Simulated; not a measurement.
O on the 1x1 (101) surface of anatase TiO2 (cut with top plane O), one in a 2x1 cell, started at the site 'over Ti at depth 1.4 Å'

Method: PBE (plane waves to 420 eV, PAW).

Model: 37-atom slab, 9.4 Å thick at the start under the adsorbate (thin: gaps and levels are the slab's own), 3x4x1 mesh, Fermi-Dirac 0.01 eV, dipole correction, 14 atoms held, the rest relaxed; no symmetry held; spin-polarised, no spin-orbit, no U, no dispersion correction. The starting moment vanished. At the end it is bonded to O + Ti. In PBE this state lies 0.27 eV over the lowest of the starts that converged ('top O', where the adsorbate paired with a surface O atom).

```yaml
energy of the end state, in which the adsorbate paired with a surface O atom, against ½ O2(g): 114 kJ/mol
gap_of_the_slab_on_its_k_mesh: 2.05 eV
highest_filled_level_below_the_top_vacuum_level: 7.06 eV
change_of_the_step_from_the_bottom_to_the_top_vacuum_level_against_the_clean_slab: 0.078 eV
energy_released_by_relaxation: 1.15 eV
height of the binding atom over the mean of the host atoms within 0.3 Å of the top one: 0.564 Å
magnetic_moment_of_the_cell: 0.00 μB
largest_move_of_a_host_atom: 0.38 Å
cost: around 28 core-minutes (rough)
```

A negative adsorption energy means that the adsorbate is more stable on the surface than in its reference.
